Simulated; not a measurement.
Start of a relaxation of (BaZrO3)4/(SrHfO3)4 cubic perovskite (001) superlattice on SrHfO3 (SrHfO3 held in this type, which need not be the stable form; untilted, as the cell's symmetry holds it, where a distortion can lie lower):

```
CELL_PARAMETERS angstrom
      4.15038     0.00000     0.00000
      0.00000     4.15038     0.00000
      0.00000     0.00000    33.95289
ATOMIC_POSITIONS crystal
  Ba 0.00000 0.00000 0.00000
  O  0.50000 0.50000 0.00000
  Zr 0.50000 0.50000 0.06388
  O  0.50000 0.00000 0.06388
  O  0.00000 0.50000 0.06388
  Ba 0.00000 0.00000 0.12776
  O  0.50000 0.50000 0.12776
  Zr 0.50000 0.50000 0.19164
  O  0.50000 0.00000 0.19164
  O  0.00000 0.50000 0.19164
  Ba 0.00000 0.00000 0.25552
  O  0.50000 0.50000 0.25552
  Zr 0.50000 0.50000 0.31940
  O  0.50000 0.00000 0.31940
  O  0.00000 0.50000 0.31940
  Ba 0.00000 0.00000 0.38328
  O  0.50000 0.50000 0.38328
  Zr 0.50000 0.50000 0.44716
  O  0.50000 0.00000 0.44716
  O  0.00000 0.50000 0.44716
  Sr 0.00000 0.00000 0.50966
  O  0.50000 0.50000 0.50966
  Hf 0.50000 0.50000 0.57078
  O  0.50000 0.00000 0.57078
  O  0.00000 0.50000 0.57078
  Sr 0.00000 0.00000 0.63190
  O  0.50000 0.50000 0.63190
  Hf 0.50000 0.50000 0.69302
  O  0.50000 0.00000 0.69302
  O  0.00000 0.50000 0.69302
  Sr 0.00000 0.00000 0.75414
  O  0.50000 0.50000 0.75414
  Hf 0.50000 0.50000 0.81526
  O  0.50000 0.00000 0.81526
  O  0.00000 0.50000 0.81526
  Sr 0.00000 0.00000 0.87638
  O  0.50000 0.50000 0.87638
  Hf 0.50000 0.50000 0.93750
  O  0.50000 0.00000 0.93750
  O  0.00000 0.50000 0.93750
```

The numbers are results of PBE (plane waves to 420 eV, PAW), not measurements. Scalar-relativistic, without spin–orbit coupling. Its k-point mesh 6×6×1, Fermi–Dirac width 0.01 eV.

Held fixed: cell quantities a, b, angles; free forces relaxed under 0.02 eV/Å.

Question: What does it relax into, and how much energy is released?

Answer: The energy falls by 0.069 eV, and the end has space group P4mm, which the start had and the run cannot lower.

```
CELL_PARAMETERS angstrom
      4.15038     0.00000     0.00000
      0.00000     4.15038     0.00000
      0.00000     0.00000    33.69058
ATOMIC_POSITIONS crystal
  Ba 0.00000 0.00000 0.00187
  O  0.50000 0.50000 0.00187
  Zr 0.50000 0.50000 0.06528
  O  0.50000 0.00000 0.06523
  O  0.00000 0.50000 0.06523
  Ba 0.00000 0.00000 0.12870
  O  0.50000 0.50000 0.12865
  Zr 0.50000 0.50000 0.19210
  O  0.50000 0.00000 0.19205
  O  0.00000 0.50000 0.19205
  Ba 0.00000 0.00000 0.25552
  O  0.50000 0.50000 0.25547
  Zr 0.50000 0.50000 0.31894
  O  0.50000 0.00000 0.31893
  O  0.00000 0.50000 0.31893
  Ba 0.00000 0.00000 0.38246
  O  0.50000 0.50000 0.38225
  Zr 0.50000 0.50000 0.44591
  O  0.50000 0.00000 0.44668
  O  0.00000 0.50000 0.44668
  Sr 0.00000 0.00000 0.50777
  O  0.50000 0.50000 0.50771
  Hf 0.50000 0.50000 0.56937
  O  0.50000 0.00000 0.56932
  O  0.00000 0.50000 0.56932
  Sr 0.00000 0.00000 0.63103
  O  0.50000 0.50000 0.63096
  Hf 0.50000 0.50000 0.69259
  O  0.50000 0.00000 0.69254
  O  0.00000 0.50000 0.69254
  Sr 0.00000 0.00000 0.75427
  O  0.50000 0.50000 0.75418
  Hf 0.50000 0.50000 0.81579
  O  0.50000 0.00000 0.81573
  O  0.00000 0.50000 0.81573
  Sr 0.00000 0.00000 0.87743
  O  0.50000 0.50000 0.87741
  Hf 0.50000 0.50000 0.93881
  O  0.50000 0.00000 0.93800
  O  0.00000 0.50000 0.93800
```
